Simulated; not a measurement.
Start of a relaxation of zinc blende SiC, (110) cell, strained to ZnO (held in plane at the lattice of ZnO):

```xyz
4
Lattice="3.2656 0.0000 0.0000 0.0000 4.6181 0.0000 0.0000 0.0000 2.9658" Properties=species:S:1:pos:R:3 pbc="T T T"
Si     0.0000     0.0000     0.0000
C      1.6328     1.1545     0.0000
Si     1.6328     2.3091     1.4829
C      0.0000     3.4636     1.4829
```

Calculation: PBE (plane waves to 420 eV, PAW). Spin–orbit coupling is left out. Its k-point mesh 10×7×10, Fermi–Dirac width 0.01 eV.

Held fixed: cell quantities a, b, angles; free forces relaxed under 0.01 eV/Å.

Question: What does it relax into, and how much energy is released?

Answer: The energy falls by 0.080 eV, and the end has space group Imm2, which the start had and the run cannot lower.

```xyz
4
Lattice="3.2656 0.0000 0.0000 0.0000 4.6181 0.0000 0.0000 0.0000 3.0623" Properties=species:S:1:pos:R:3 pbc="T T T"
Si     0.0000     0.0066     0.0000
C      1.6328     1.1479     0.0000
Si     1.6328     2.3157     1.5312
C      0.0000     3.4570     1.5312
```
